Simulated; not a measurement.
Cell and atoms of liquid or glassy (it is in mid-quench) Si$_{100}$: The frame is taken from the quench, at a set temperature of 1377 K (mean kinetic temperature of the ramp that ends there 1446 K), run with the CHGNet potential and a short-range wall. The volume is set by the preparation, not predicted. It is a model cell: composition and starting density were chosen by hand, and all elements were melted together. Levels lie close to the Fermi energy in this frame, and no moments were tried. The stretch lasted under a few ps.

```yaml
crystal:
  lattice:
    - [12.59707, 0.00000, 0.00000]
    - [0.00000, 12.59707, 0.00000]
    - [0.00000, 0.00000, 12.59707]
  atoms:
    - { symbol: Si, position: [0.79491, 0.79060, 0.50273] }
    - { symbol: Si, position: [0.73392, 0.75633, 0.02582] }
    - { symbol: Si, position: [0.91079, 0.43304, 0.41262] }
    - { symbol: Si, position: [0.43490, 0.81231, 0.16937] }
    - { symbol: Si, position: [0.11506, 0.80066, 0.13931] }
    - { symbol: Si, position: [0.38525, 0.78787, 0.65763] }
    - { symbol: Si, position: [0.32014, 0.01139, 0.79867] }
    - { symbol: Si, position: [0.11732, 0.94949, 0.65123] }
    - { symbol: Si, position: [0.23362, 0.39315, 0.35119] }
    - { symbol: Si, position: [0.27291, 0.22512, 0.76133] }
    - { symbol: Si, position: [0.38303, 0.22294, 0.39414] }
    - { symbol: Si, position: [0.02383, 0.27050, 0.34657] }
    - { symbol: Si, position: [0.62302, 0.50394, 0.89427] }
    - { symbol: Si, position: [0.58024, 0.18466, 0.71921] }
    - { symbol: Si, position: [0.25281, 0.07711, 0.62723] }
    - { symbol: Si, position: [0.69910, 0.98183, 0.75183] }
    - { symbol: Si, position: [0.52000, 0.12110, 0.26238] }
    - { symbol: Si, position: [0.79125, 0.51792, 0.84645] }
    - { symbol: Si, position: [0.33212, 0.85380, 0.91065] }
    - { symbol: Si, position: [0.98819, 0.15278, 0.04289] }
    - { symbol: Si, position: [0.63216, 0.19277, 0.52275] }
    - { symbol: Si, position: [0.42246, 0.35328, 0.95091] }
    - { symbol: Si, position: [0.11319, 0.71087, 0.30812] }
    - { symbol: Si, position: [0.84862, 0.35998, 0.57382] }
    - { symbol: Si, position: [0.96023, 0.89623, 0.97989] }
    - { symbol: Si, position: [0.76158, 0.16694, 0.81875] }
    - { symbol: Si, position: [0.04691, 0.70508, 0.69636] }
    - { symbol: Si, position: [0.45028, 0.38942, 0.66119] }
    - { symbol: Si, position: [0.52209, 0.41985, 0.14295] }
    - { symbol: Si, position: [0.27328, 0.33063, 0.54299] }
    - { symbol: Si, position: [0.72369, 0.53087, 0.37073] }
    - { symbol: Si, position: [0.72918, 0.94821, 0.07181] }
    - { symbol: Si, position: [0.91461, 0.39349, 0.87813] }
    - { symbol: Si, position: [0.38152, 0.94077, 0.54269] }
    - { symbol: Si, position: [0.18097, 0.29507, 0.18709] }
    - { symbol: Si, position: [0.40146, 0.71601, 0.02611] }
    - { symbol: Si, position: [0.19738, 0.72589, 0.94627] }
    - { symbol: Si, position: [0.51642, 0.08074, 0.04777] }
    - { symbol: Si, position: [0.83501, 0.68311, 0.89707] }
    - { symbol: Si, position: [0.04381, 0.41717, 0.12007] }
    - { symbol: Si, position: [0.36773, 0.98901, 0.18064] }
    - { symbol: Si, position: [0.79559, 0.12255, 0.13251] }
    - { symbol: Si, position: [0.38591, 0.53485, 0.20058] }
    - { symbol: Si, position: [0.02572, 0.64842, 0.88603] }
    - { symbol: Si, position: [0.90378, 0.74602, 0.11635] }
    - { symbol: Si, position: [0.12161, 0.22800, 0.88691] }
    - { symbol: Si, position: [0.42940, 0.57982, 0.62530] }
    - { symbol: Si, position: [0.22212, 0.99426, 0.02525] }
    - { symbol: Si, position: [0.61541, 0.80710, 0.75844] }
    - { symbol: Si, position: [0.05834, 0.87334, 0.34966] }
    - { symbol: Si, position: [0.97495, 0.55728, 0.21399] }
    - { symbol: Si, position: [0.23232, 0.49107, 0.61828] }
    - { symbol: Si, position: [0.44752, 0.52911, 0.00754] }
    - { symbol: Si, position: [0.96499, 0.93128, 0.16369] }
    - { symbol: Si, position: [0.61833, 0.96020, 0.91882] }
    - { symbol: Si, position: [0.45598, 0.39915, 0.33187] }
    - { symbol: Si, position: [0.21985, 0.79728, 0.72562] }
    - { symbol: Si, position: [0.79124, 0.50682, 0.20619] }
    - { symbol: Si, position: [0.79810, 0.98779, 0.25721] }
    - { symbol: Si, position: [0.66935, 0.52790, 0.07715] }
    - { symbol: Si, position: [0.71351, 0.94053, 0.43228] }
    - { symbol: Si, position: [0.99949, 0.33900, 0.65991] }
    - { symbol: Si, position: [0.64935, 0.47728, 0.62004] }
    - { symbol: Si, position: [0.56686, 0.70657, 0.90411] }
    - { symbol: Si, position: [0.73825, 0.33405, 0.13309] }
    - { symbol: Si, position: [0.25505, 0.83434, 0.26480] }
    - { symbol: Si, position: [0.46210, 0.97892, 0.37693] }
    - { symbol: Si, position: [0.80024, 0.79317, 0.70678] }
    - { symbol: Si, position: [0.61274, 0.28954, 0.35590] }
    - { symbol: Si, position: [0.98935, 0.92352, 0.53539] }
    - { symbol: Si, position: [0.64860, 0.76006, 0.41730] }
    - { symbol: Si, position: [0.83102, 0.21481, 0.44151] }
    - { symbol: Si, position: [0.29304, 0.38841, 0.80934] }
    - { symbol: Si, position: [0.89731, 0.31779, 0.04764] }
    - { symbol: Si, position: [0.96615, 0.09261, 0.49593] }
    - { symbol: Si, position: [0.33380, 0.12560, 0.94367] }
    - { symbol: Si, position: [0.19726, 0.13829, 0.32911] }
    - { symbol: Si, position: [0.40634, 0.70388, 0.33333] }
    - { symbol: Si, position: [0.24338, 0.28773, 0.00933] }
    - { symbol: Si, position: [0.86195, 0.62738, 0.49731] }
    - { symbol: Si, position: [0.93148, 0.23255, 0.79601] }
    - { symbol: Si, position: [0.11696, 0.21518, 0.55486] }
    - { symbol: Si, position: [0.02885, 0.07314, 0.77567] }
    - { symbol: Si, position: [0.23306, 0.96815, 0.39873] }
    - { symbol: Si, position: [0.49080, 0.78004, 0.49445] }
    - { symbol: Si, position: [0.56353, 0.99369, 0.58487] }
    - { symbol: Si, position: [0.85267, 0.18446, 0.61941] }
    - { symbol: Si, position: [0.66511, 0.20067, 0.98093] }
    - { symbol: Si, position: [0.79228, 0.60214, 0.67101] }
    - { symbol: Si, position: [0.93448, 0.89095, 0.78809] }
    - { symbol: Si, position: [0.27941, 0.72739, 0.48476] }
    - { symbol: Si, position: [0.55103, 0.47495, 0.47876] }
    - { symbol: Si, position: [0.09318, 0.06468, 0.17578] }
    - { symbol: Si, position: [0.13695, 0.63477, 0.55039] }
    - { symbol: Si, position: [0.00953, 0.59988, 0.40781] }
    - { symbol: Si, position: [0.61327, 0.66691, 0.63806] }
    - { symbol: Si, position: [0.11366, 0.96517, 0.87961] }
    - { symbol: Si, position: [0.40539, 0.19074, 0.58804] }
    - { symbol: Si, position: [0.61260, 0.32127, 0.84678] }
    - { symbol: Si, position: [0.06633, 0.46738, 0.79513] }
```

Computed with PBE, scalar-relativistic without spin-orbit coupling (plane waves to 420 eV, PAW). Sampling: one k-point at (1/4, 1/4, 1/4); Fermi-Dirac width 0.1 eV; no spin polarisation. One k-point is coarse where levels lie close to the Fermi energy, as here: forces can move by some tenths of an eV/Å on a denser mesh.

Problem. What static pressure (without the ions' kinetic part) does the frame have on this sampling and cutoff?

Solution. -0.96 GPa

Problem. List the forces that the calculation returns.

Solution. 
```csv
atom,Fx,Fy,Fz
Si1,2.05,1.83,2.62
Si2,-1.08,0.01,0.76
Si3,-0.11,-0.44,-0.74
Si4,0.40,0.72,2.01
Si5,0.23,-0.61,-1.04
Si6,0.94,-0.83,0.06
Si7,-0.12,-0.41,-0.24
Si8,1.18,-0.23,1.31
Si9,0.71,-0.20,-0.41
Si10,-0.46,-2.66,-0.42
Si11,-0.19,-0.35,-0.73
Si12,0.40,-0.21,0.22
Si13,-1.57,0.47,0.33
Si14,0.16,0.00,-0.71
Si15,0.07,0.48,-0.03
Si16,0.22,0.93,-0.51
Si17,-0.23,0.17,0.19
Si18,0.35,0.14,-1.34
Si19,-0.40,0.18,-0.33
Si20,-0.33,0.06,-0.17
Si21,-0.17,-0.63,0.67
Si22,-0.30,-0.23,0.24
Si23,0.80,-1.13,-0.74
Si24,-1.92,1.75,-0.92
Si25,-0.60,-0.37,-0.56
Si26,-0.97,-0.58,-0.50
Si27,-0.20,0.59,0.85
Si28,0.19,-0.17,0.10
Si29,0.71,-1.02,0.20
Si30,-0.11,-0.28,-0.78
Si31,-0.25,0.35,1.58
Si32,0.23,-0.34,0.00
Si33,0.59,0.04,0.51
Si34,-0.45,0.70,0.17
Si35,-0.34,0.23,0.61
Si36,-0.10,-1.04,-2.02
Si37,-0.72,0.09,0.76
Si38,-0.21,0.01,-0.47
Si39,1.34,1.09,-0.59
Si40,0.28,-0.83,-0.12
Si41,0.16,0.15,-0.08
Si42,0.33,1.00,-0.74
Si43,-0.95,0.61,1.23
Si44,0.59,-0.22,-0.66
Si45,0.66,-0.38,-0.17
Si46,-0.98,-0.08,-0.22
Si47,-0.16,0.42,-0.46
Si48,0.47,0.06,1.32
Si49,-0.70,0.55,0.09
Si50,-0.68,1.80,1.00
Si51,-0.80,1.02,0.15
Si52,0.59,0.41,1.06
Si53,-0.31,0.71,0.00
Si54,-0.59,-0.33,1.62
Si55,-0.67,0.09,0.81
Si56,-0.47,0.28,-0.11
Si57,-1.36,0.25,0.79
Si58,1.05,-0.36,0.29
Si59,-0.27,-0.55,0.03
Si60,-0.79,0.24,-0.71
Si61,-0.48,0.94,-0.22
Si62,2.04,-0.07,0.40
Si63,1.23,-1.32,1.98
Si64,0.14,-0.19,1.18
Si65,-0.80,-0.75,0.27
Si66,0.95,0.21,-0.09
Si67,0.14,0.06,-0.88
Si68,-0.17,-0.22,-0.39
Si69,0.40,-0.37,-0.16
Si70,-1.32,-2.22,-1.79
Si71,-0.73,-1.36,-1.75
Si72,-0.78,0.35,-1.84
Si73,0.02,2.69,-0.32
Si74,1.26,0.31,0.11
Si75,0.36,1.74,-0.09
Si76,0.82,0.65,0.59
Si77,-0.46,0.95,-0.37
Si78,-0.12,-0.22,-0.57
Si79,1.07,0.24,0.40
Si80,-1.18,-1.09,-0.16
Si81,0.57,-0.71,0.25
Si82,-0.36,-0.02,-0.30
Si83,-0.91,0.24,-1.45
Si84,0.13,-0.79,0.11
Si85,-0.68,-0.21,-0.08
Si86,1.24,0.74,-0.16
Si87,-0.49,-1.35,1.62
Si88,-0.05,-0.40,1.30
Si89,0.62,-0.34,0.28
Si90,0.48,0.45,0.11
Si91,0.62,0.56,-0.48
Si92,-0.95,0.44,-2.04
Si93,0.94,0.79,-0.17
Si94,-0.89,-0.89,-0.28
Si95,1.15,-1.11,0.02
Si96,-0.65,0.12,-1.00
Si97,1.18,-1.24,0.95
Si98,0.71,0.34,-0.16
Si99,-0.79,-0.08,-0.10
Si100,0.63,0.17,0.18
```
(forces in eV/Å)
